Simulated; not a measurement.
Structures of equal composition on the (113) surface of silicon: 1 pair of surface atoms bonded, Ge on all surface atoms, no caps; 1 pair of surface atoms bonded, Ge on all atoms bonded under the surface atoms, no caps. The slabs share one bottom face, and each structure is named by its start. These are constructed structures in small cells; real faces may alloy, dewet or reconstruct in larger ones, and not all known structures of the face are among them. Slabs of 36 Si and Ge atoms in a 2x1 cell, Fermi-Dirac smearing of 0.025 eV. Bottom of the slabs: built like the top, H on every dangling bond, free. Relaxed from the named starts with such symmetry as they have, on meshes of like density; energies extrapolated to zero smearing; spin only where a row says so; no spin-orbit coupling, no U. Brackets mark spin-polarised runs, whose order is one that fits the cell. Where a second, spin-polarised start was run, the lower counts.

These are PBE (plane waves to 420 eV, PAW) values and carry that method's errors.

Problem. Put the candidates in order of energy per 1x1 cell, lowest first, for PBE.

Solution. 1 pair of surface atoms bonded, Ge on all surface atoms, no caps (0.000 eV, gap 0.55 eV on the mesh), 1 pair of surface atoms bonded, Ge on all atoms bonded under the surface atoms, no caps (0.533 eV, gap 0.62 eV on the mesh)
